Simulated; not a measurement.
Carrier properties of GaP under load (space group R3m)

```
CELL_PARAMETERS angstrom
      0.09777     2.79665     2.79665
      2.79665     0.09777     2.79665
      2.79665     2.79665     0.09777
ATOMIC_POSITIONS crystal
  Ga 0.00199 0.00199 0.00199
  P  0.24801 0.24801 0.24801
```

These are r2SCAN with spin-orbit coupling, rigid bands (plane waves, PAW) values and carry that method's errors. Condition of this run: uniaxial stress along [111] of -7 GPa (compression positive) (the target of the relaxation). Cell: cell and atoms relaxed with PBEsol, then loaded as said.

| Item | Result |
|---|---|
| band gap | 1.57 eV |
| electron conductivity mass (300 K, dilute, from the conductivity averaged over directions) | 0.34 mₑ |
| hole conductivity mass (300 K, dilute, from the conductivity averaged over directions) | 0.42 mₑ |
| effective density of states N_c (300 K) | 5.9e19 cm⁻³ |
| effective density of states N_v (300 K) | 1.1e19 cm⁻³ |
| density-of-states mass, electrons | 1.77 mₑ |
| density-of-states mass, holes | 0.58 mₑ |
| Seebeck coefficient, n-type 1e19 cm⁻³, 300 K | -371 μV/K |
| best n-type power factor at 300 K for τ = 10 fs (along a cubic axis x, y or z, not along [111]; densities from 1e16 to 1e21 cm⁻³ tried, whether or not they can be reached) | 29 μW/(cm·K²) at 3e20 cm⁻³ |
| Seebeck coefficient, p-type 1e19 cm⁻³, 300 K | 280 μV/K |
| best p-type power factor at 300 K for τ = 10 fs (along a cubic axis x, y or z, not across [111]; densities from 1e16 to 1e21 cm⁻³ tried, whether or not they can be reached) | 9.5 μW/(cm·K²) at 1e20 cm⁻³ |

Rigid bands; masses and Seebeck coefficients take one relaxation time τ for all states and one kind of carrier; polarons and phonon drag are left out. Geometry: cell and atoms relaxed with PBEsol.
